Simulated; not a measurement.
**ZnF2 in the rutile structure (space group P4_2/mnm, No. 136)**

```cif
data_F4Zn2
_chemical_formula_sum 'Zn2 F4'
_space_group_name_H-M_alt 'P 1'
_space_group_IT_number 1
_cell_length_a 4.80114
_cell_length_b 4.80114
_cell_length_c 3.17490
_cell_angle_alpha 90.000
_cell_angle_beta 90.000
_cell_angle_gamma 90.000
loop_
_space_group_symop_operation_xyz
  'x, y, z'
loop_
_atom_site_label
_atom_site_type_symbol
_atom_site_fract_x
_atom_site_fract_y
_atom_site_fract_z
_atom_site_occupancy
Zn1 Zn 0.00000 0.00000 0.00000 1
Zn2 Zn 0.50000 0.50000 0.50000 1
F1 F 0.30440 0.30440 0.00000 1
F2 F 0.80440 0.19560 0.50000 1
F3 F 0.19560 0.80440 0.50000 1
F4 F 0.69560 0.69560 0.00000 1
```

The values are results of Kohn–Sham DFT with the PBE functional, run with PAW and 420 eV plane waves, no spin-orbit coupling, not measurements. Settings: 7×7×10 k-points, 0.05 eV Fermi–Dirac smearing.

```yaml
volume_per_atom: 12.20 Å³
density: 4.69 g/cm³
band_gap: 3.52 eV, indirect, R → Γ
electron_mass: 0.41 mₑ along c, 0.45 mₑ across
Lowest conduction-band minima above the VBM: Γ 3.52 eV
total_energy: -1645.699 eV/atom (σ→0; compares only within this code and set-up)
```

Masses are band curvatures over ±0.01 Å⁻¹ around the edge. Stability against distortions was not tested.
